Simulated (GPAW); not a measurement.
Input and output of a self-consistent single point for a (001) slab of Ag (cut from a parent of space group no. 225; 4 atoms in the cell) (GPAW)

Method: PBE, GPAW PAW datasets PBE (gpaw-data 1.0.1) (plane waves; GPAW 25.7.0).

Input:

```python
from ase import Atoms
from ase.units import GPa
from gpaw import GPAW

atoms = Atoms(['Ag', 'Ag', 'Ag', 'Ag'],
              cell=[[2.906527, 0.000000, 0.000000],
                    [-2.906527, 2.906527, 0.000000],
                    [0.000000, 0.000000, 20.165700]],
              scaled_positions=[[0.000000, 0.000000, 0.449040],
                                [0.000000, 0.500000, 0.347124],
                                [0.000000, 0.000000, 0.652876],
                                [0.000000, 0.500000, 0.550960]],
              pbc=True)

calc = GPAW(mode={'name': 'pw', 'ecut': 600},
            xc='PBE',
            kpts=(7, 7, 1),
            occupations={'name': 'fermi-dirac', 'width': 0.1},
            nbands=-12,
            convergence={'forces': 0.001},
            symmetry={'symmorphic': False, 'tolerance': 0.0005},
            maxiter=120)

atoms.calc = calc

energy = atoms.get_potential_energy()
print('Energy (eV):', round(energy, 6))
forces = atoms.get_forces()
print('Forces (eV/Ang):')
print(forces.round(5))
stress = atoms.get_stress()
print('Stress (GPa, Voigt):', (stress / GPa).round(4))
```

Output (repeated stretches shortened):

```
Input parameters:
  convergence: {forces: 0.001}
  kpts: [7 7 1]
  maxiter: 120
  mode: {ecut: 600,
         name: pw}
  nbands: -12
  occupations: {name: fermi-dirac,
                width: 0.1}
  symmetry: {symmorphic: False,
             tolerance: 0.0005}
  xc: PBE

species:
  Ag:
    name: Silver
    Z: 47.0
    valence: 17
    core: 30
    charge: 0.0
    file: Ag.PBE.gz

    # Using partial waves for Ag as LCAO basis

Reference energy: -578391.305415  # eV

Spin-paired calculation

site-packages/gpaw/utilities/gpts.py:44: UserWarning: Initial realspace grid (18,24,120) inconsistent with symmetries.
site-packages/gpaw/utilities/gpts.py:71: UserWarning: Using symmetrized grid: (24,24,120).

  warnings.warn('Using symmetrized grid: ({},{},{}).\n'.format(*N_c))
Convergence criteria:
 Maximum [total energy] change in last 3 cyles: 0.0005 eV / valence electron
 Maximum integral of absolute [dens]ity change: 0.0001 electrons / valence electron
 Maximum integral of absolute [eigenst]ate change: 4e-08 eV^2 / valence electron
 Maximum change in the atomic [forces] across last 2 cycles: 0.001 eV/Ang OR
Maximum error relative to the maximum force is below inf
 Maximum number of scf [iter]ations: 120

Symmetries present (total): 8
Symmetries with fractional translations: 4
49 k-points: 7 x 7 x 1 Monkhorst-Pack grid
16 k-points in the irreducible part of the Brillouin zone
       k-points in crystal coordinates                weights
   0:     0.00000000    0.00000000    0.00000000          1/49
   1:     0.14285714   -0.28571429    0.00000000          2/49
   2:     0.14285714   -0.14285714    0.00000000          4/49
   [... 7 lines left out ...]
          ...
  15:     0.42857143    0.42857143    0.00000000          4/49

Wave functions: Plane wave expansion
  Cutoff energy: 600.000 eV
  Number of coefficients (min, max): 5661, 5708
  Pulay-stress correction: 0.000000 eV/Ang^3 (de/decut=0.000000)

Occupation numbers: Fermi-Dirac:
  width: 0.1000  # eV

Eigensolver

Densities:
  Coarse grid: 24*24*120 grid
  Fine grid: 48*48*240 grid
  Total Charge: 0.000000

Density mixing:
  Method: separate
  Backend: pulay
  Linear mixing parameter: 0.05
  old densities: 5
  Damping of long wavelength oscillations: 50

Hamiltonian:
  XC and Coulomb potentials evaluated on a 48*48*240 grid
  External potential:
    NoExternalPotential

XC parameters: PBE with 2 nearest neighbor stencil

Number of atoms: 4
Number of atomic orbitals: 48
Number of bands in calculation: 46
Number of valence electrons: 68
Bands to converge: occupied

Density initialized from atomic densities
  46 bands from LCAO basis set

Atomic positions and initial magnetic moments

Positions:
   0 Ag     0.000000    0.000000    9.055206    ( 0.0000,  0.0000,  0.0000)
   1 Ag    -1.453264    1.453264    6.999998    ( 0.0000,  0.0000,  0.0000)
   2 Ag     0.000000    0.000000   13.165702    ( 0.0000,  0.0000,  0.0000)
   3 Ag    -1.453264    1.453264   11.110494    ( 0.0000,  0.0000,  0.0000)

Unit cell:
           periodic     x           y           z      points  spacing
  1. axis:    yes    2.906527    0.000000    0.000000    24     0.0856
  2. axis:    yes   -2.906527    2.906527    0.000000    24     0.1211
  3. axis:    yes    0.000000    0.000000   20.165700   120     0.1680

  Lengths:   2.906527   4.110450  20.165700
  Angles:   90.000000  90.000000 135.000000

Effective grid spacing dv^(1/3) = 0.1351

     iter     time        total  log10-change:
                         energy   eigst   dens  force
iter:   1 --:--:--   -11.402640
iter:   2 --:--:--   -11.228022   -1.71  -1.57
iter:   3 --:--:--   -10.696977   -1.65  -1.60
iter:   4 --:--:--   -10.631632   -2.85  -2.12
iter:   5 --:--:--   -10.628296   -2.96  -2.10
iter:   6 --:--:--   -10.626474c  -3.25  -2.43
iter:   7 --:--:--   -10.617003c  -3.90  -2.67
iter:   8 --:--:--   -10.616857c  -4.66  -3.04
iter:   9 --:--:--   -10.616215c  -4.56  -3.15
iter:  10 --:--:--   -10.616106c  -5.46  -3.58
iter:  11 --:--:--   -10.616133c  -5.95  -3.73
iter:  12 --:--:--   -10.616157c  -6.18  -3.79
iter:  13 --:--:--   -10.616156c  -6.73  -3.84
iter:  14 --:--:--   -10.616149c  -6.32  -3.87
iter:  15 --:--:--   -10.616155c  -7.19  -4.11c
iter:  16 --:--:--   -10.616136c  -6.78  -4.18c
iter:  17 --:--:--   -10.616131c  -7.59c -4.62c
iter:  18 --:--:--   -10.616132c  -8.17c -4.89c -2.87
iter:  19 --:--:--   -10.616135c  -8.18c -4.95c -2.46
iter:  20 --:--:--   -10.616135c  -9.05c -5.37c -3.36c

Converged after 20 iterations.

Dipole moment: (0.000000, -0.000000, 0.000000) |e|*Ang

Energy contributions relative to reference atoms: (reference = -578391.305415)

Kinetic:         -6.804846
Potential:       +1.345167
External:        +0.000000
XC:              -5.749671
Entropy (-ST):   -0.054028
Local:           +0.620229
SIC:             +0.000000
--------------------------
Free energy:    -10.643149
Extrapolated:   -10.616135

Showing only first 2 kpts
 Kpt  Band  Eigenvalues  Occupancy
  0    32     -2.01131    2.00000
  0    33     -2.01131    2.00000
  0    34     -1.77465    2.00000
  0    35      0.64026    0.80472

  1    32     -2.03265    2.00000
  1    33     -2.01222    2.00000
  1    34     -0.61049    1.99999
  1    35      1.70610    0.00003

Fermi level: 0.60070

No gap
No difference between direct/indirect transitions
Energy (eV): -10.616135

Forces in eV/Ang:
  0 Ag    0.00000    0.00000   -0.14255
  1 Ag    0.00000    0.00000    0.03395
  2 Ag    0.00000    0.00000   -0.03395
  3 Ag    0.00000    0.00000    0.14255

Stress tensor:
     0.000913     0.000000     0.000000
     0.000000     0.000913    -0.000000
     0.000000    -0.000000    -0.000452
Stress (GPa, Voigt): [ 1.463e-01  1.463e-01 -7.240e-02 -0.000e+00  0.000e+00  1.000e-04]
```

The run converged in 20 iterations. GPAW prints stress with tension positive.

The starting cell has typed, rounded lattice constants, without a prior relaxation at this level. The slab is cut from that crystal, and its faces are unrelaxed. Its lattice was rescaled by up to half a per cent.

Cost on one core of a shared machine: roughly 3 min.
